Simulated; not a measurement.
Start from CsCl in the CsCl type structure (space group Pm-3m, No. 221; a = 4.205 Å).

(Cell as relaxed with PBE.)

Levels (PAW): PBE (420 eV, no SOC); r2SCAN (500 eV, no SOC).

Each level relaxes its own structure.

```tsv
quantity	PBE	r2SCAN
volume per atom	37.18 Å³	35.49 Å³
lattice parameter a	4.205 Å	4.140 Å
band gap	5.01 eV	5.91 eV
gap character	direct at Γ	direct at Γ
```

PBE's volume per atom lies 1.697 Å³ above r2SCAN's (4.8 %); PBE's lattice parameter a lies 0.065 Å above r2SCAN's (1.6 %); PBE's band gap lies 0.90 eV below r2SCAN's; the two agree on the gap character. Neither level is exact; r2SCAN is the comparison here, not a measurement.

No phonon test of stability was made.
